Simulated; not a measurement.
```yaml
crystal:
  lattice:
    - [3.66995, 0.00000, 0.00000]
    - [0.00000, 5.79656, 0.00000]
    - [0.00000, 0.00000, 22.89970]
  atoms:
    - { symbol: Zn, position: [0.00000, 0.99624, 0.00364] }
    - { symbol: O, position: [0.00000, 0.35636, 0.00957] }
    - { symbol: Zn, position: [0.50000, 0.49255, 0.03949] }
    - { symbol: O, position: [0.50000, 0.85581, 0.03385] }
    - { symbol: Zn, position: [0.50000, 0.98760, 0.11540] }
    - { symbol: O, position: [0.50000, 0.35480, 0.12016] }
    - { symbol: Zn, position: [0.00000, 0.48775, 0.15004] }
    - { symbol: O, position: [0.00000, 0.85457, 0.14567] }
    - { symbol: Zn, position: [0.00000, 0.98775, 0.22700] }
    - { symbol: O, position: [0.00000, 0.35457, 0.23137] }
    - { symbol: Zn, position: [0.50000, 0.48760, 0.26163] }
    - { symbol: O, position: [0.50000, 0.85480, 0.25687] }
    - { symbol: Zn, position: [0.50000, 0.99255, 0.33755] }
    - { symbol: O, position: [0.50000, 0.35581, 0.34319] }
    - { symbol: Zn, position: [0.00000, 0.49624, 0.37339] }
    - { symbol: O, position: [0.00000, 0.85636, 0.36746] }
    - { symbol: Cd, position: [0.00000, 0.00850, 0.45795] }
    - { symbol: O, position: [0.00000, 0.39569, 0.45633] }
    - { symbol: Cd, position: [0.50000, 0.50916, 0.50252] }
    - { symbol: O, position: [0.50000, 0.89586, 0.50410] }
    - { symbol: Cd, position: [0.50000, 0.01028, 0.59656] }
    - { symbol: O, position: [0.50000, 0.39657, 0.59528] }
    - { symbol: Cd, position: [0.00000, 0.50995, 0.64171] }
    - { symbol: O, position: [0.00000, 0.89629, 0.64275] }
    - { symbol: Cd, position: [0.00000, 0.00995, 0.73532] }
    - { symbol: O, position: [0.00000, 0.39629, 0.73428] }
    - { symbol: Cd, position: [0.50000, 0.51028, 0.78047] }
    - { symbol: O, position: [0.50000, 0.89657, 0.78176] }
    - { symbol: Cd, position: [0.50000, 0.00916, 0.87452] }
    - { symbol: O, position: [0.50000, 0.39586, 0.87294] }
    - { symbol: Cd, position: [0.00000, 0.50850, 0.91908] }
    - { symbol: O, position: [0.00000, 0.89569, 0.92071] }
```

The numbers are results of PBE (plane waves to 420 eV, PAW), not measurements. No spin–orbit coupling; PBE gaps are too small against experiment. Its k-point mesh 9×5×2, Fermi–Dirac width 0.01 eV.

### Question
This cell holds two materials in layers. Name them, and give its gap.

### Answer
A (10-10) superlattice of 4 layers of ZnO and 4 of CdO (both in the wurtzite type), in-plane lattice that of CdO; the cell holds Zn8O16Cd8 (CdO held in this type, which need not be the stable form).
```
Item                                                                                                                       Value
----------------------------------------------------------------------  --------------------------------------------------------
strain of bulk ZnO held on this lattice, in plane and along the normal                         +11.91 and +9.50 %, then -10.28 %
PBE gap of the superlattice over the mesh and listed points off it      under 0.05 eV, a closing that PBE's small gaps can cause
```
